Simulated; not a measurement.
System: ZrGe2 (Cmcm, No. 63, 6 atoms in the cell; start COD 2310672). Method: r²SCAN (plane waves, PAW).

Settings: plane-wave cutoff 560 eV, 16×16×14 k mesh (along the axes of the cell as run), Fermi–Dirac smearing 0.05 eV, scalar-relativistic PAW data made under PBE.

Cell (relaxed at this level):

```cif
data_Ge4Zr2
_chemical_formula_sum 'Ge4 Zr2'
_space_group_name_H-M_alt 'P 1'
_space_group_IT_number 1
_cell_length_a 7.85178
_cell_length_b 7.85178
_cell_length_c 3.77211
_cell_angle_alpha 90.000
_cell_angle_beta 90.000
_cell_angle_gamma 151.908
loop_
_space_group_symop_operation_xyz
  'x, y, z'
loop_
_atom_site_label
_atom_site_type_symbol
_atom_site_fract_x
_atom_site_fract_y
_atom_site_fract_z
_atom_site_occupancy
Ge1 Ge 0.25022 0.74978 0.25000 1
Ge2 Ge 0.74978 0.25022 0.75000 1
Zr1 Zr 0.89378 0.10622 0.25000 1
Zr2 Zr 0.10622 0.89378 0.75000 1
Ge3 Ge 0.55741 0.44259 0.25000 1
Ge4 Ge 0.44259 0.55741 0.75000 1
```

Question: What does this level give for the bulk modulus?

Answer: 
- bulk modulus = 115 GPa

The run finds no gap.

Note: the bulk modulus is −V dP/dV from two relaxed cells at ±2 % in volume; the relaxation could not lower the start's symmetry, so the cell can be a saddle point above a distorted one.

Static lattice: no zero-point or thermal effects.

It cost around 30 core-minutes (rough) of CPU time.
